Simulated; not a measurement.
A working input for BaLaSi2 (Cmcm, 8 atoms in the cell) (DFT, LDA (PW92), plane waves, default PAW files made with PBE):

Input:
```yaml
# BaLaSi2
crystal:
  lattice:
    - [2.329020, -7.532968, 0.000000]
    - [2.329020, 7.532968, 0.000000]
    - [0.000000, 0.000000, 6.732337]
  atoms:
    - { symbol: Ba, position_ang: [2.329020, 3.338461, 5.049253] }
    - { symbol: Ba, position_ang: [2.329020, -3.338461, 1.683084] }
    - { symbol: La, position_ang: [2.329020, -0.717741, 5.049253] }
    - { symbol: La, position_ang: [2.329020, 0.717741, 1.683084] }
    - { symbol: Si, position_ang: [2.329020, -6.415377, 6.267940] }
    - { symbol: Si, position_ang: [2.329020, 6.415377, 0.464397] }
    - { symbol: Si, position_ang: [2.329020, 6.415377, 2.901772] }
    - { symbol: Si, position_ang: [2.329020, -6.415377, 3.830565] }
kpoints:
  mp_grid: { grid: [7, 7, 5], shift: [0.5, 0.5, 0.5] }
hamiltonian:
  xc: lda
  pseudopotentials: { kind: paw }
scf:
  occupations: { method: cold, width: 0.1 }
output:
  forces: true
  eigenvalues: true
  stress: true
```

The run converged in 7 iterations: free energy E − TS (on the zero of these files) -26150.9932 eV; Fermi level (on the code's own zero) 8.80 eV; pressure -3.48 GPa; largest force (vector length) 0.134 eV/Å. Each of these slips is then made, one at a time:

(1) The atoms keep their fractional coordinates, so every `position_ang` shrinks by the same factor as the lattice (those lines are not shown):
```diff
-    - [2.329020, -7.532968, 0.000000]
-    - [2.329020, 7.532968, 0.000000]
-    - [0.000000, 0.000000, 6.732337]
+    - [1.232464, -3.986275, 0.000000]
+    - [1.232464, 3.986275, 0.000000]
+    - [0.000000, 0.000000, 3.562599]
```

(2)
```diff
-  mp_grid: { grid: [7, 7, 5], shift: [0.5, 0.5, 0.5] }
+  mp_grid: { grid: [1, 1, 1], shift: [0.5, 0.5, 0.5] }
```

**Question.** What happens in each case?

**Answer.** 
(1) Cell lengths in the wrong unit (bohr against Å). The run converged in 14 iterations without an error; against the sound input the free energy goes up by 49.1 eV/atom, the pressure goes from -3.48 to 3248 GPa and the largest force goes from 0.134 to 80.39 eV/Å. With the atoms this close the PAW spheres overlap heavily, so these figures are a sign of the slip and not a reliable account of the compressed crystal.

(2) A single k-point for a small metallic cell. The run converged in 10 iterations without an error; against the sound input the free energy rises by 435 meV/atom, the pressure goes from -3.48 to -4.69 GPa and the largest force goes from 0.134 to 1.084 eV/Å.

The starting cell comes from a database of computed structures (which also holds hypothetical and non-ambient phases and stackings), without a prior relaxation at this level. Its lattice was rescaled by a random factor within 2.5 % of one. In the base run, with a pressure of about -3 GPa the cell is away from its equilibrium volume at this level. The program's pressure includes its estimate of the finite-basis (Pulay) stress.

Left out of this page: 4 runs of the series outside the window shown, repeating another row's setting, or not comparable; 1 run of the series stopped by limits of time or memory.
